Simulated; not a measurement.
Consider a (0001) superlattice of 6 layers of CdS and 6 of MgS (both in the wurtzite type), in-plane lattice that of CdS; the cell holds Cd6S12Mg6 (MgS held in this type, which need not be the stable form). Offsets are the edge of MgS less that of CdS.

Levels used, each named beside its values: PBE (plane waves to 420 eV, PAW); r2SCAN (plane waves to 500 eV, PAW); HSE06 (plane waves to 420 eV, PAW). Geometries and values that name no level are of the first. Scalar-relativistic, without spin–orbit coupling; PBE gaps are too small against experiment. Its k-point mesh 9×9×1, Fermi–Dirac width 0.01 eV. HSE06 ran on meshes of its own (6×6×3); its edges and gaps are taken over the mesh and over extra points off it, mostly where PBE has its edges.

**Question.** Predict its period, gap and band alignment.

**Answer.** 
```
Quantity                                                                               Result
----------------------------------------------------------------------  ---------------------
period                                                                                39.32 Å
in-plane lattice vector                                                               4.196 Å
strain of bulk MgS held on this lattice, in plane and along the normal  +3.51 %, then -3.94 %
PBE gap of the superlattice over the mesh and listed points off it                    1.27 eV
slope of the mean potential energy in CdS                                      -2.9 MV/cm × e
slope of the mean potential energy in MgS                                      +3.7 MV/cm × e
r2SCAN gap of the superlattice over the mesh and listed points off it                 1.68 eV
valence offset, MgS less CdS (PBE)                                                   -0.32 eV
valence offset, MgS less CdS (HSE06 edges on the PBE line-up)                        -0.38 eV
```
